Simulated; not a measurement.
```
CELL_PARAMETERS angstrom
      3.24211     0.00000     0.00000
     -1.62105     2.80775     0.00000
      0.00000     0.00000    25.91000
ATOMIC_POSITIONS crystal
  O  0.66667 0.33333 0.38155
  Hf 0.00000 0.00000 0.41917
  O  0.33333 0.66667 0.45615
  O  0.00000 0.00000 0.54385
  Hf 0.33333 0.66667 0.58083
  O  0.66667 0.33333 0.61845
```

Levels used, each named beside its values: PBE+D3(BJ) (plane waves to 420 eV, PAW); PBE+D3(BJ) with spin-orbit coupling (plane waves to 420 eV, PAW). Geometries and values that name no level are of the first. Values not marked SOC have no spin–orbit coupling; PBE gaps are too small against experiment. Its k-point mesh 12×12×1, Fermi–Dirac width 0.01 eV. A dipole correction is on.

Problem. Name the layers and their stacking, and give its binding and gap.

Solution. 2 layers of HfO2-1T, started at parallel, shifted by (1/3,2/3) (facing atoms over hollows or bridges).
* **step of the vacuum level across the stack (top less bottom)**: 0.00 eV
* **interaction energy of the frozen layers**: -28.2 meV/Å²
* **bonding between the layers**: van der Waals; at this geometry the binding comes from the D3 term, and no chemical bonds join the sheets
* **interaction energy without the D3 term at this geometry**: +1.1 meV/Å²
* **PBE gap over the mesh and listed points off it**: 4.51 eV, indirect (lowest direct gap 4.81 eV)
* **valence and conduction edges under the vacuum level of the lower face**: 7.78 and 3.27 eV
* **PBE+SOC gap at the same geometry**: 4.50 eV
